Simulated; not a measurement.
Input:

```yaml
crystal:
  lattice:
    - [0.12317, 3.26480, 3.26480]
    - [3.26480, 0.12317, 3.26480]
    - [3.26480, 3.26480, 0.12317]
  atoms:
    - { symbol: Sn, position: [0.00000, 0.00000, 0.00000] }
    - { symbol: Te, position: [0.50000, 0.50000, 0.50000] }
```

Method: r2SCAN with spin-orbit coupling, rigid bands (plane waves, PAW). Condition of this run: uniaxial stress along [111] of -2 GPa (compression positive) (the target of the relaxation). Geometry: cell and atoms relaxed with r2SCAN, then loaded as said. The atoms stay on centrosymmetric sites (R-3m), so the polar shift of Sn against Te to which SnTe is prone is left out.

Q: Is this a good metal at this level?

A: No. No gap is resolved on the 12×12×12 k-mesh, and few carriers conduct, as in a semimetal or a zero-gap semiconductor. N(E_F) = 0.066 states/eV a cell at 300 K and the Drude plasma energy along each Cartesian axis is 0.87 eV, several times under that of a simple or noble metal.
